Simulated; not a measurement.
Polymorphs of TiO2, PBEsol, rigid bands; geometry: cell and atoms relaxed with PBEsol.
- P4_2/mnm, primitive cell of 6: a = b = 4.5912 Å, c = 2.9390 Å, α = β = γ = 90.00°
- I4_1/amd, primitive cell of 6: a = b = c = 5.470 Å, α = β = 139.69°, γ = 58.33°
- Pbca, primitive cell of 24: a = 5.119 Å, b = 9.168 Å, c = 5.439 Å, α = β = γ = 90.00°
- P2_1/c, primitive cell of 12: a = 4.7804 Å, b = 4.8612 Å, c = 5.0024 Å, α = γ = 90.00°, β = 100.05°
- Pbcn, primitive cell of 12: a = 4.5378 Å, b = 5.4949 Å, c = 4.8789 Å, α = β = γ = 90.00°

```json
[
 {"Space group": "P4_2/mnm", "volume per atom (Å³)": "10.3", "band gap": "1.87 eV", "electron conductivity mass": "1.00 mₑ", "hole conductivity mass": "2.2 mₑ", "Seebeck coefficient, n-type 1e19 cm⁻³": "-516 μV/K"},
 {"Space group": "I4_1/amd", "volume per atom (Å³)": "11.3", "band gap": "2.11 eV", "electron conductivity mass": "0.60 mₑ", "hole conductivity mass": "1.66 mₑ", "Seebeck coefficient, n-type 1e19 cm⁻³": "-279 μV/K"},
 {"Space group": "Pbca", "volume per atom (Å³)": "10.6", "band gap": "2.35 eV", "electron conductivity mass": "1.44 mₑ", "hole conductivity mass": "1.66 mₑ", "Seebeck coefficient, n-type 1e19 cm⁻³": "(withheld)"},
 {"Space group": "P2_1/c", "volume per atom (Å³)": "9.5", "band gap": "2.25 eV", "electron conductivity mass": "(withheld)", "hole conductivity mass": "1.82 mₑ", "Seebeck coefficient, n-type 1e19 cm⁻³": "(withheld)"},
 {"Space group": "Pbcn", "volume per atom (Å³)": "10.1", "band gap": "2.66 eV", "electron conductivity mass": "2.8 mₑ", "hole conductivity mass": "1.66 mₑ", "Seebeck coefficient, n-type 1e19 cm⁻³": "-552 μV/K"}
]
```

### Question
Some entries are withheld; supply them.

### Answer

- Pbca, Seebeck coefficient, n-type 1e19 cm⁻³: -400 μV/K
- P2_1/c, electron conductivity mass: 2.7 mₑ
- P2_1/c, Seebeck coefficient, n-type 1e19 cm⁻³: -478 μV/K

Masses are for dilute carriers at 300 K, harmonic means over directions unless an axis is named. Seebeck coefficients are for the stated density at 300 K, with one relaxation time for all states and whether or not that doping can be reached. Spin-orbit coupling is left out.

TiO2 (I4_1/amd) is not the form stable at room temperature and pressure; it is a metastable, high-pressure, high- or low-temperature or hypothetical form. TiO2 (Pbca) is not the form stable at room temperature and pressure; it is a metastable, high-pressure, high- or low-temperature or hypothetical form. TiO2 (P2_1/c) is not the form stable at room temperature and pressure; it is a metastable, high-pressure, high- or low-temperature or hypothetical form. TiO2 (Pbcn) is not the form stable at room temperature and pressure; it is a metastable, high-pressure, high- or low-temperature or hypothetical form.
